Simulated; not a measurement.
Consider this model of partly ordered Al32O48 on bcc W (110). Atoms 1 to 48 are the crystal's; the lateral cell is the crystal's, and c was relaxed. No test for moments was run.

```yaml
crystal:
  lattice:
    - [9.55287, 0.00000, 0.00000]
    - [0.00000, 9.00653, 0.00000]
    - [0.00000, 0.00000, 19.56645]
  atoms:
    - { symbol: W, position: [0.16106, 0.00901, 0.01062] }
    - { symbol: W, position: [0.99301, 0.25554, 0.01137] }
    - { symbol: W, position: [0.16259, 0.50276, 0.01492] }
    - { symbol: W, position: [0.99658, 0.75587, 0.01968] }
    - { symbol: W, position: [0.49997, 0.00276, 0.01960] }
    - { symbol: W, position: [0.33954, 0.25524, 0.01154] }
    - { symbol: W, position: [0.50179, 0.50486, 0.02224] }
    - { symbol: W, position: [0.33456, 0.75767, 0.01169] }
    - { symbol: W, position: [0.83061, 0.00308, 0.01738] }
    - { symbol: W, position: [0.66213, 0.25041, 0.00880] }
    - { symbol: W, position: [0.82629, 0.51010, 0.00361] }
    - { symbol: W, position: [0.66329, 0.75561, 0.02021] }
    - { symbol: W, position: [0.99864, 0.00658, 0.12655] }
    - { symbol: W, position: [0.16667, 0.25465, 0.12547] }
    - { symbol: W, position: [0.99935, 0.50319, 0.12720] }
    - { symbol: W, position: [0.16639, 0.75542, 0.12720] }
    - { symbol: W, position: [0.33253, 0.00429, 0.12676] }
    - { symbol: W, position: [0.50062, 0.25399, 0.12873] }
    - { symbol: W, position: [0.33159, 0.50548, 0.12736] }
    - { symbol: W, position: [0.50084, 0.75488, 0.13135] }
    - { symbol: W, position: [0.66710, 0.00626, 0.12890] }
    - { symbol: W, position: [0.83182, 0.25786, 0.12554] }
    - { symbol: W, position: [0.66673, 0.50208, 0.13026] }
    - { symbol: W, position: [0.83266, 0.75074, 0.12855] }
    - { symbol: W, position: [0.16875, 0.00309, 0.24006] }
    - { symbol: W, position: [0.00106, 0.25636, 0.23857] }
    - { symbol: W, position: [0.16632, 0.50703, 0.24326] }
    - { symbol: W, position: [0.00201, 0.75357, 0.24254] }
    - { symbol: W, position: [0.50021, 0.00414, 0.24395] }
    - { symbol: W, position: [0.33420, 0.25640, 0.24125] }
    - { symbol: W, position: [0.49998, 0.50435, 0.24471] }
    - { symbol: W, position: [0.33368, 0.75384, 0.24533] }
    - { symbol: W, position: [0.83323, 0.00127, 0.24155] }
    - { symbol: W, position: [0.66639, 0.25471, 0.24372] }
    - { symbol: W, position: [0.83309, 0.50566, 0.24385] }
    - { symbol: W, position: [0.66547, 0.75397, 0.24539] }
    - { symbol: W, position: [0.00632, 0.00630, 0.34897] }
    - { symbol: W, position: [0.16685, 0.25501, 0.35113] }
    - { symbol: W, position: [0.99682, 0.50027, 0.35518] }
    - { symbol: W, position: [0.16850, 0.76150, 0.36350] }
    - { symbol: W, position: [0.33476, 0.00727, 0.35447] }
    - { symbol: W, position: [0.50127, 0.25565, 0.35591] }
    - { symbol: W, position: [0.33593, 0.50079, 0.35660] }
    - { symbol: W, position: [0.49691, 0.75401, 0.35874] }
    - { symbol: W, position: [0.66582, 0.00697, 0.35805] }
    - { symbol: W, position: [0.83968, 0.25003, 0.35157] }
    - { symbol: W, position: [0.66962, 0.50378, 0.36075] }
    - { symbol: W, position: [0.83642, 0.75292, 0.35989] }
    - { symbol: Al, position: [0.50827, 0.75371, 0.59957] }
    - { symbol: Al, position: [0.23520, 0.61552, 0.65804] }
    - { symbol: Al, position: [0.17042, 0.25855, 0.87445] }
    - { symbol: Al, position: [0.85844, 0.96041, 0.46444] }
    - { symbol: Al, position: [0.04044, 0.91895, 0.84458] }
    - { symbol: Al, position: [0.99398, 0.29382, 0.74214] }
    - { symbol: Al, position: [0.48786, 0.95364, 0.48673] }
    - { symbol: Al, position: [0.66938, 0.11520, 0.57454] }
    - { symbol: Al, position: [0.83351, 0.81980, 0.63360] }
    - { symbol: Al, position: [0.16164, 0.10643, 0.47053] }
    - { symbol: Al, position: [0.71839, 0.30540, 0.47323] }
    - { symbol: Al, position: [0.13446, 0.83623, 0.55501] }
    - { symbol: Al, position: [0.99378, 0.52349, 0.86968] }
    - { symbol: Al, position: [0.35494, 0.54734, 0.89943] }
    - { symbol: Al, position: [0.31236, 0.92089, 0.87904] }
    - { symbol: Al, position: [0.15638, 0.55279, 0.46797] }
    - { symbol: Al, position: [0.49584, 0.18430, 0.85808] }
    - { symbol: Al, position: [0.98514, 0.10727, 0.59336] }
    - { symbol: Al, position: [0.98154, 0.38624, 0.57257] }
    - { symbol: Al, position: [0.65441, 0.25136, 0.73202] }
    - { symbol: Al, position: [0.82627, 0.98988, 0.76159] }
    - { symbol: Al, position: [0.32589, 0.29710, 0.72334] }
    - { symbol: Al, position: [0.27811, 0.35694, 0.56669] }
    - { symbol: Al, position: [0.49303, 0.93311, 0.74921] }
    - { symbol: Al, position: [0.83487, 0.62939, 0.52965] }
    - { symbol: Al, position: [0.82975, 0.18199, 0.87693] }
    - { symbol: Al, position: [0.16993, 0.92165, 0.71855] }
    - { symbol: Al, position: [0.33632, 0.03990, 0.61297] }
    - { symbol: Al, position: [0.50136, 0.57221, 0.75021] }
    - { symbol: Al, position: [0.65766, 0.44769, 0.62786] }
    - { symbol: Al, position: [0.50090, 0.55457, 0.49285] }
    - { symbol: Al, position: [0.96962, 0.67345, 0.75508] }
    - { symbol: O, position: [0.34397, 0.00320, 0.70478] }
    - { symbol: O, position: [0.65597, 0.23390, 0.89518] }
    - { symbol: O, position: [0.98687, 0.28487, 0.89032] }
    - { symbol: O, position: [0.69814, 0.73444, 0.58995] }
    - { symbol: O, position: [0.50656, 0.53677, 0.58888] }
    - { symbol: O, position: [0.17492, 0.47563, 0.89097] }
    - { symbol: O, position: [0.15572, 0.04224, 0.89861] }
    - { symbol: O, position: [0.64416, 0.46440, 0.71934] }
    - { symbol: O, position: [0.82461, 0.01298, 0.61945] }
    - { symbol: O, position: [0.17311, 0.26295, 0.77725] }
    - { symbol: O, position: [0.51577, 0.97283, 0.59066] }
    - { symbol: O, position: [0.30312, 0.76112, 0.60489] }
    - { symbol: O, position: [0.99371, 0.26479, 0.65261] }
    - { symbol: O, position: [0.33619, 0.24044, 0.63375] }
    - { symbol: O, position: [0.56560, 0.24514, 0.51695] }
    - { symbol: O, position: [0.82669, 0.22202, 0.77615] }
    - { symbol: O, position: [0.46762, 0.98874, 0.84033] }
    - { symbol: O, position: [0.33919, 0.49672, 0.71140] }
    - { symbol: O, position: [0.34880, 0.25620, 0.90004] }
    - { symbol: O, position: [0.48872, 0.75355, 0.49766] }
    - { symbol: O, position: [0.97388, 0.48173, 0.77474] }
    - { symbol: O, position: [0.47626, 0.54886, 0.83581] }
    - { symbol: O, position: [0.15498, 0.48791, 0.60175] }
    - { symbol: O, position: [0.99254, 0.72179, 0.84341] }
    - { symbol: O, position: [0.65261, 0.24966, 0.64212] }
    - { symbol: O, position: [0.85006, 0.23032, 0.53486] }
    - { symbol: O, position: [0.21541, 0.87594, 0.80541] }
    - { symbol: O, position: [0.83536, 0.79429, 0.72432] }
    - { symbol: O, position: [0.68750, 0.51102, 0.47777] }
    - { symbol: O, position: [0.85885, 0.99023, 0.85606] }
    - { symbol: O, position: [0.31558, 0.73976, 0.91055] }
    - { symbol: O, position: [0.30516, 0.01642, 0.51825] }
    - { symbol: O, position: [0.65085, 0.03446, 0.74034] }
    - { symbol: O, position: [0.01398, 0.00750, 0.75400] }
    - { symbol: O, position: [0.12908, 0.24898, 0.53578] }
    - { symbol: O, position: [0.11705, 0.72397, 0.70568] }
    - { symbol: O, position: [0.01982, 0.99336, 0.51251] }
    - { symbol: O, position: [0.13708, 0.98809, 0.62613] }
    - { symbol: O, position: [0.82929, 0.49061, 0.59940] }
    - { symbol: O, position: [0.32414, 0.46720, 0.49185] }
    - { symbol: O, position: [0.97152, 0.74651, 0.58274] }
    - { symbol: O, position: [0.50703, 0.75289, 0.70995] }
    - { symbol: O, position: [0.48034, 0.25237, 0.77173] }
    - { symbol: O, position: [0.83964, 0.76150, 0.46118] }
    - { symbol: O, position: [0.68129, 0.99991, 0.48742] }
    - { symbol: O, position: [0.98266, 0.50299, 0.49254] }
    - { symbol: O, position: [0.16822, 0.74775, 0.47362] }
    - { symbol: O, position: [0.82556, 0.51682, 0.90900] }
```

All values below come from PBE, scalar-relativistic without spin-orbit coupling (plane waves to 420 eV, PAW).

The film was packed at random, melted and quenched on the CHGNet potential while the crystal's atoms were held, annealed with the faces free, and all was then relaxed with DFT. O atoms were pushed apart under 1.9 Å during the dynamics, to hinder bonds among them. The hot cell started wider than the set density and was brought back towards it in steps. It is the lowest in DFT energy of 8 quenches. It is a model cell: composition and starting density were chosen by hand. No dispersion term was used.

Neighbours within W-W 3.04 Å, W-Al 2.85 Å, W-O 2.51 Å, Al-Al 2.66 Å, Al-O 2.30 Å, O-O 1.58 Å count as bonded. Two cations that share two anions don't count as bonded, nor two that share one unless they lie closer than W-W 2.95 Å, W-Al 2.77 Å, Al-Al 2.59 Å.

Question: Which bonds join crystal and film, and how many per nm² of interface (two interfaces a cell)?

Answer: W-O: 10 (5.8 per nm²), W-Al: 7 (4.1 per nm²).

Question: Give the coordination and bond lengths of the film's atoms.

Answer: 
The mean coordination of Al by anions is 4.41 (5 with 3, 14 with 4, 8 with 5, 5 with 6); 7 close contacts or bonds to cations besides and the mean coordination of O comes out as 3.15 (3 with 2, 35 with 3, 10 with 4). The mean Al-O bond is 1.864 Å (spread 0.097 Å, 141 counted) and the bond angle at Al comes out as mean 106.6°, spread 24.6°. The bond angle at O is mean 113.8°, spread 18.1°.
